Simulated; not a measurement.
Time series of an NVE run of WS2 (2H layers), cell W32S64, started from the crystal [in the run: it stayed crystalline; density 7.73 g/cm³]. These are PBE + D3(BJ) (plane waves, PAW) values and carry that method's errors. Free energies are counted from the first row's. On the run's last frame a denser k-mesh moved the forces by 0.017 eV/Å rms, the static pressure by -0.45 GPa and the free energy by -19 meV/atom, which is about how far such values are converged.

```tsv
t (fs)	F − F0 (eV)	E_kin (eV)	P (GPa)	gap at the supercell's Γ (eV)
0.0	0.000	3.396	-0.51	0.93
24.0	-0.176	3.571	0.17	0.96
48.0	-0.407	3.803	0.40	0.97
72.0	-0.400	3.795	-0.47	1.00
96.0	-0.107	3.503	-0.22	1.00
120.0	-0.217	3.612	0.58	0.94
144.0	-0.148	3.543	-0.15	0.96
168.0	-0.211	3.606	-0.68	1.01
192.0	-0.025	3.420	0.51	1.00
216.0	-0.249	3.644	0.35	0.98
240.0	0.106	3.290	-0.74	0.95
264.0	-0.532	3.926	-0.08	0.98
288.0	-0.261	3.656	0.81	0.99
312.0	-0.665	4.059	-0.65	0.98
336.0	0.152	3.245	-0.45	0.94
360.0	-0.235	3.629	0.83	0.99
384.0	0.101	3.295	-0.01	0.98
408.0	-0.234	3.629	-0.95	0.97
432.0	-0.117	3.513	0.66	0.95
456.0	-0.207	3.602	0.51	0.98
480.0	-0.269	3.664	-1.04	0.99
504.0	-0.319	3.715	0.07	0.92
528.0	-0.195	3.591	0.93	0.94
552.0	-0.229	3.625	-0.77	0.97
576.0	-0.082	3.478	-0.48	1.01
600.0	-0.457	3.851	0.94	1.01
624.0	-0.144	3.539	-0.12	0.93
648.0	0.096	3.300	-0.87	0.97
672.0	-0.035	3.430	0.61	1.01
696.0	-0.130	3.525	0.47	0.99
720.0	-0.510	3.905	-0.98	0.96
744.0	-0.251	3.646	0.17	0.93
768.0	-0.269	3.664	0.77	0.99
792.0	0.125	3.270	-0.69	1.02
816.0	-0.176	3.571	-0.44	0.99
840.0	-0.444	3.839	0.91	0.99
864.0	-0.290	3.686	-0.22	0.97
888.0	-0.346	3.740	-0.86	0.98
912.0	0.210	3.186	0.70	0.98
936.0	-0.322	3.716	0.26	0.99
960.0	0.291	3.107	-0.78	0.96
984.0	-0.686	4.079	0.01	1.01
1008.0	-0.111	3.507	0.83	0.99
1032.0	-0.510	3.904	-0.65	0.99
1056.0	-0.058	3.454	-0.43	0.99
1080.0	-0.117	3.512	0.79	1.02
1104.0	-0.213	3.607	-0.10	0.99
1128.0	0.052	3.344	-0.73	1.00
1152.0	-0.376	3.770	0.40	0.99
1176.0	-0.201	3.597	0.57	1.03
1200.0	-0.193	3.588	-0.80	1.00
1224.0	-0.006	3.402	-0.21	1.00
1248.0	-0.252	3.647	0.89	0.99
1272.0	-0.281	3.676	-0.41	1.01
1296.0	-0.245	3.640	-0.72	1.00
1320.0	-0.084	3.479	0.84	0.96
1344.0	-0.272	3.667	0.07	0.96
1368.0	-0.321	3.716	-0.91	0.97
1392.0	-0.387	3.782	0.39	0.99
1416.0	0.149	3.247	0.64	1.00
1440.0	-0.137	3.531	-0.82	0.99
1464.0	0.256	3.140	-0.11	0.99
1488.0	-0.751	4.144	0.77	0.99
1512.0	0.066	3.331	-0.31	0.97
1536.0	-0.487	3.881	-0.75	1.00
1560.0	-0.032	3.428	0.79	0.98
1584.0	-0.535	3.929	0.06	0.98
1608.0	-0.249	3.644	-0.84	0.97
```

Problem. Estimate the mean temperature and pressure of the run and judge its energy conservation.

Solution. With 3N − 3 = 285 degrees of freedom, T = 2⟨E_kin⟩/((3N − 3)k_B) = 293 ± 1 K over all steps; mean pressure -0.02 GPa; F + E_kin drifts by 0.00 meV/atom per ps, negligible against the kinetic energy of 37 meV/atom. The gap at the supercell's Γ point averages 0.98 eV.
